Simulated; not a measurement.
## Worked example: self-consistent single point of HgF2 (Fm-3m, 3 atoms in the cell) in the unnamed code

Method of the run: RPBE, default PAW files made with PBE (plane waves; the unnamed code).

Input:

Unnamed-code input:
```yaml
# HgF2
crystal:
  lattice:
    - [0.000000, 2.770000, 2.770000]
    - [2.770000, 0.000000, 2.770000]
    - [2.770000, 2.770000, 0.000000]
  atoms:
    - { symbol: Hg, position_ang: [0.000000, 0.000000, 0.000000] }
    - { symbol: F, position_ang: [1.385000, 1.385000, 1.385000] }
    - { symbol: F, position_ang: [4.155000, 4.155000, 4.155000] }
basis:
  ecutwfc: 30.9 Ry
kpoints:
  mp_grid: { grid: [7, 7, 7] }
hamiltonian:
  xc: rpbe
  pseudopotentials: { kind: paw }
scf:
  occupations: { method: gaussian, width: 0.0147 Ry }
output:
  forces: true
  eigenvalues: true
  stress: true
```

Log, with long lists cut:

```
WARN dft: RAYON_NUM_THREADS=1 ignored (pool sized by the plan → 1); use --threads N
Pseudopotentials: kind: paw
Pseudopotential: Hg, paw, valence charge 20
Pseudopotential: F, paw, valence charge 7
Crystal: 3 atoms, lattice volume = 42.508 Å³
Basis set: ecut = 420.4159175005146 eV, 869 PW (Γ), exchange–correlation on 54×54×54 points (8 copies of the dense FFT grid, shifted against one another)
Bands: 21, of which v1, the nominal top of the filled ones, is band 17 counted from 1 (16 counted from 0)
Symmetry: 48 space group operations
Space group: Fm-3m (ITA 225), of the structure as read, at distance tolerance 3.5e-5 Å
k-points: 20 of 343
PAW frozen core: Hg, regenerated for the run's functional, and the local potential with it
PAW frozen core: F, regenerated for the run's functional, and the local potential with it
Initial density: superposition of atomic densities (neutral atoms: chi_scale 0, normalization atom), corrected by the library's trained network
Initial wavefunctions: pseudopotential atomic-orbital guess
Eigensolver: davidson
Functional: x = rpbe, c = pbe(β = 0.06672455060314922)
SCF iter   1: F=—  HF=-15447.412723 eV  |F-HF|=—  |Δ(HF+E_count)|=         —  Δρ=6.53e-3  dr2=1.54e-2  ethr=1.77e-3  ⟨swp⟩=4.8  Hψ=1636  notcnv=0
all-band conjugate gradients solve this SCF's bands
preconditioner: auto → none
SCF iter   2: F=—  HF=-15447.411463 eV  |F-HF|=—  |Δ(HF+E_count)|=   1.26e-3  Δρ=4.04e-3  dr2=3.08e-3  ethr=4.53e-5  ⟨swp⟩=2.0  Hψ=840  notcnv=0
SCF iter   3: F=—  HF=-15447.410798 eV  |F-HF|=—  |Δ(HF+E_count)|=   6.65e-4  Δρ=1.05e-3  dr2=3.21e-4  ethr=9.04e-6  ⟨swp⟩=2.0  Hψ=674  notcnv=0
SCF iter   4: F=—  HF=-15447.410858 eV  |F-HF|=—  |Δ(HF+E_count)|=   5.99e-5  Δρ=4.46e-4  dr2=3.85e-5  ethr=9.44e-7  ⟨swp⟩=2.0  Hψ=663  notcnv=0
SCF iter   5: F=—  HF=-15447.410697 eV  |F-HF|=—  |Δ(HF+E_count)|=   1.61e-4  Δρ=3.42e-5  dr2=2.58e-7  ethr=1.13e-7  ⟨swp⟩=2.5  Hψ=648  notcnv=0
SCF iter   6: F=-15447.410698 eV  HF=-15447.410698 eV  |F-HF|=9.16e-9  |Δ(HF+E_count)|=   5.18e-7  Δρ=3.71e-6  dr2=3.77e-9  ethr=2.94e-10  ⟨swp⟩=5.0  Hψ=1732  notcnv=0
SCF 1 converged in 6 iterations: F = -15447.410698 eV  dr2 = 3.77e-9
SCF converged after 6 iterations
Free energy (F): -15447.410698 eV
Harris-Foulkes:  -15447.410698 eV  (|F-HF|=9.16e-9)
Internal energy: -15447.410697 eV  (E = F + TS)
E sigma→0 (E₀):  -15447.410697 eV
Entropy (-TS):   -0.000001 eV (-0.000 meV/atom)
Fermi energy:    7.720514 eV
--- Per-component energies (eV) ---
  E_band       = -479.114387
  E_kinetic    = 1015.466940
  E_local      = -3823.262727  (includes V_loc(G=0)·N_el)
  E_nonlocal   = 222.193064
  E_hartree    = 1570.369814
  E_xc         = -378.877743
  E_vxc        = -463.847415  (∫ρ·V_xc dr)
  E_paw        = -10363.436894  (= ΣΔE_a)
  E_vpaw       = -570.406082  (= ΣTr[D̂ρ^β])
  E_aug_tail   = 0.005121  (compensation charges beyond the density's cutoff)
  E_ewald      = -3689.765260
  E_core_change = -0.103012  (= ΣΔE_core)
  E_smearing   = -0.000001  (= −TS)
  E_closure    = -0.000000  (closes the sum)
  Σ components = -15447.410698   (vs F -15447.410698, Δ=0.00e0)
--- Forces (eV/Å), atoms counted from 1 ---
  atom   1  Hg     0.00000000    -0.00000000    -0.00000000
   [... zero for the other atoms too ...]
  max |Σ_I F_I| component: 2.31e-17 eV/Å
--- Stress (GPa, compression-positive) ---
        9.966526      -0.000000       0.000000
       -0.000000       9.966526       0.000000
       -0.000000      -0.000000       9.966526
  P = ⅓ Tr σ = 9.9665 GPa (99.665 kbar)
  The stress holds the Pulay correction. Without it, at fixed plane waves, as pw.x and ABINIT print it: P = 9.4740 GPa
--- Band table (eV; the first three rows and the last of 20) ---
  k-point 0: bands = ["-104.0357", "-52.6211", "-52.6211", "-52.6211", "-14.0389", "-13.1467", "2.0081", "2.0081", "2.0081", "3.8326", "3.8326", "5.6944", "5.6944", "5.6944", "7.1346", "7.1346", "7.1346", "8.2265", "19.1944", "19.1944", "19.1944"]
  k-point 1: bands = ["-104.0357", "-52.6215", "-52.6212", "-52.6212", "-13.9837", "-13.1918", "2.0985", "2.0985", "2.2473", "3.7791", "3.7791", "5.0653", "5.6514", "5.6514", "6.8553", "7.0829", "7.0829", "9.0540", "18.1215", "19.4561", "19.4561"]
  k-point 2: bands = ["-104.0357", "-52.6224", "-52.6213", "-52.6213", "-13.8405", "-13.3100", "2.2970", "2.2970", "2.9044", "3.7440", "3.7440", "4.2017", "5.4142", "5.4142", "6.0434", "7.0287", "7.0287", "10.5232", "16.7319", "20.0804", "20.0804"]
  k-point 19: bands = ["-104.0357", "-52.6227", "-52.6225", "-52.6218", "-13.5533", "-13.5351", "2.4588", "2.8410", "3.1543", "3.4822", "3.5553", "4.1516", "4.9454", "5.4534", "5.6390", "6.2500", "6.9886", "12.4517", "17.6756", "17.6991", "19.3878"]
```

The run converged in 6 iterations.

The starting cell comes from a database of published, mostly measured structures (it also holds non-ambient and calculated ones), without a prior relaxation at this level. Spin-orbit coupling is off. With a pressure of about 10 GPa the cell is away from its equilibrium volume at this level. The unnamed code's pressure includes its estimate of the finite-basis (Pulay) stress.
